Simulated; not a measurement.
A structure of hcp Ti (0 0 1) on Si0.875Ge0.125, ordered (1 1 1) (film strained to the substrate, started from cuts of the bulks and a machine-learned relaxation) off equilibrium:

```
CELL_PARAMETERS angstrom
      7.77865     0.00000    -0.01671
     -3.88933     6.73651     0.01717
     -3.62422     2.84274    25.35131
ATOMIC_POSITIONS crystal
  Ge 0.14130 0.21028 0.03221
  Si 0.59213 0.64970 0.02876
  Si 0.12843 0.16731 0.12633
  Si 0.62305 0.67000 0.12023
  Si 0.52798 0.29493 0.03151
  Si 0.14227 0.67756 0.02838
  Si 0.61611 0.17444 0.11682
  Si 0.13705 0.67192 0.11997
  Ge 0.80561 0.49106 0.15279
  Si 0.30344 0.98753 0.15369
  Si 0.82983 0.44935 0.24823
  Si 0.32802 0.95130 0.24728
  Si 0.30435 0.48947 0.15459
  Si 0.79500 0.99222 0.14911
  Si 0.32819 0.44598 0.24789
  Si 0.83246 0.95378 0.24499
  Ge 0.50688 0.77099 0.27923
  Si 0.00318 0.26891 0.27864
  Si 0.52980 0.72970 0.37462
  Si 0.02569 0.23053 0.37253
  Si 0.00338 0.77043 0.27808
  Si 0.50522 0.26918 0.27898
  Si 0.02611 0.72565 0.37199
  Si 0.53335 0.23058 0.37272
  Ge 0.20353 0.04894 0.40394
  Si 0.70368 0.54900 0.40378
  Si 0.22802 0.00919 0.49924
  Si 0.72449 0.51272 0.49712
  Si 0.70481 0.04966 0.40605
  Si 0.20249 0.54882 0.40370
  Si 0.72739 0.00862 0.50144
  Si 0.23292 0.51314 0.49709
  Ge 0.90863 0.33761 0.53438
  Si 0.40102 0.82809 0.53028
  Si 0.01238 0.47712 0.62004
  Si 0.36571 0.74956 0.62186
  Si 0.40203 0.32958 0.52893
  Si 0.90160 0.82960 0.52935
  Si 0.38981 0.22879 0.62043
  Si 0.93273 0.75628 0.62174
  Ti 0.31329 0.41968 0.67783
  Ti 0.71835 0.43429 0.67680
  Ti 0.49185 0.00931 0.68959
  Ti 0.90237 0.19119 0.69285
  Ti 0.14153 0.64986 0.70349
  Ti 0.68240 0.78060 0.67837
  Ti 0.12441 0.00381 0.68978
  Ti 0.12471 0.14736 0.78146
  Ti 0.52436 0.27876 0.76435
  Ti 0.28290 0.87360 0.78785
  Ti 0.70720 0.96705 0.78091
  Ti 0.92935 0.37210 0.78228
  Ti 0.42829 0.58222 0.77394
  Ti 0.85964 0.70478 0.77077
  Ti 0.38681 0.26184 0.86632
  Ti 0.80034 0.45350 0.86767
  Ti 0.57372 0.03141 0.86720
  Ti 0.99046 0.15915 0.88197
  Ti 0.23741 0.57965 0.86136
  Ti 0.66850 0.73071 0.87741
  Ti 0.09292 0.84008 0.88209
  Ti 0.20837 0.01489 0.97293
  Ti 0.61767 0.20074 0.95490
  Ti 0.39284 0.78580 0.95793
  Ti 0.81593 0.97197 0.97214
  Ti 0.03117 0.41960 0.95866
  Ti 0.39212 0.43526 0.95041
  Ti 0.82066 0.61252 0.97131
```

These are PBE (plane waves to 420 eV, PAW) values and carry that method's errors. Scalar-relativistic, without spin–orbit coupling; the runs are not spin-polarised. Its k-point mesh 4×4×1, Fermi–Dirac width 0.05 eV.

**Question.** What forces act on the atoms (eV/Å, in the order given), and what is the pressure?

**Answer.** 
```
atom      Fx      Fy      Fz
----  ------  ------  ------
Ge1   -0.175  -0.178   0.453
Si2   -0.031   0.102   0.512
Si3    0.180   0.172  -0.231
Si4    0.050  -0.289   0.113
Si5   -0.041  -0.075   0.658
Si6   -0.243   0.149   0.140
Si7   -0.073   0.213   0.292
Si8   -0.110  -0.066   0.138
Ge9   -0.007   0.124  -0.016
Si10  -0.082  -0.056   0.024
Si11   0.056   0.030  -0.014
Si12   0.045  -0.064   0.029
Si13   0.053   0.033   0.169
Si14  -0.108   0.043  -0.135
Si15  -0.008   0.028   0.113
Si16  -0.126   0.008  -0.102
Ge17  -0.049   0.015  -0.012
Si18   0.003   0.020  -0.023
Si19   0.035   0.002   0.050
Si20   0.036  -0.070  -0.003
Si21   0.024  -0.010  -0.097
Si22  -0.014  -0.010  -0.048
Si23  -0.041   0.058  -0.014
Si24  -0.036  -0.006  -0.016
Ge25  -0.006   0.030   0.018
Si26  -0.040  -0.045  -0.012
Si27  -0.026  -0.080  -0.192
Si28   0.111  -0.005   0.085
Si29  -0.021   0.111   0.085
Si30   0.028  -0.005  -0.078
Si31   0.002   0.093   0.279
Si32  -0.141  -0.060   0.103
Ge33   0.026   0.433  -0.293
Si34  -0.304  -0.035  -0.129
Si35  -0.074  -0.134  -0.749
Si36   0.219   0.047  -0.396
Si37   0.005   0.022  -0.062
Si38   0.319  -0.078  -0.035
Si39   0.011   0.301  -0.082
Si40  -0.247   0.030  -0.650
Ti41   0.494  -0.084   0.033
Ti42  -0.114   0.736   0.013
Ti43  -0.514   0.325   0.280
Ti44  -0.033  -0.591   0.154
Ti45   0.201   0.375   0.477
Ti46  -0.342  -0.817  -0.109
Ti47   0.112  -0.446   0.476
Ti48   0.022   0.199   0.257
Ti49   0.065   0.112   0.704
Ti50  -0.385   0.028  -0.372
Ti51   0.066   0.167   0.039
Ti52   0.185   0.126  -0.173
Ti53   0.411  -0.424   0.178
Ti54   0.067  -0.113   0.508
Ti55  -0.073   0.052   0.031
Ti56  -0.009  -0.159  -0.080
Ti57  -0.022   0.218   0.158
Ti58   0.036  -0.195  -0.356
Ti59   0.077  -0.404   0.096
Ti60   0.300   0.014  -0.169
Ti61  -0.322   0.245  -0.656
Ti62  -0.728   0.226   0.019
Ti63   0.527  -0.184  -0.212
Ti64  -0.470  -0.221  -0.321
Ti65   0.488  -0.575   0.128
Ti66   0.313  -0.084  -0.365
Ti67  -0.104   0.327  -0.469
Ti68   0.546   0.349  -0.143
```

Pressure: 0.27 GPa.
